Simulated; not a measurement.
## InSb, response to strain

Start from InSb in the zinc blende structure (space group F-43m, No. 216; a = 6.519 Å). Axes: x, y, z lie along the cube axes.

Strains are applied to the cell and any free atomic positions relax; under biaxial strain the out-of-plane vector relaxes too.

Computed with PBEsol/PAW, spin-orbit coupling left out.

Candidates:
(a) biaxial strain −1.50 %, plane normal [001], relaxed out of plane
(b) biaxial strain −1.00 %, plane normal [001], relaxed out of plane
(c) biaxial strain −2.50 %, plane normal [001], relaxed out of plane

Notes on the quantities. energy relative to the base: free energy F.

Q: Order them by energy relative to the base, highest first.

A: (c) biaxial strain −2.50 %, plane normal [001], relaxed out of plane (+8.3 meV/atom), (a) biaxial strain −1.50 %, plane normal [001], relaxed out of plane (+2.9 meV/atom), (b) biaxial strain −1.00 %, plane normal [001], relaxed out of plane (+1.3 meV/atom)

Whether these cells are dynamically stable was not tested. All final runs are without spin polarisation.
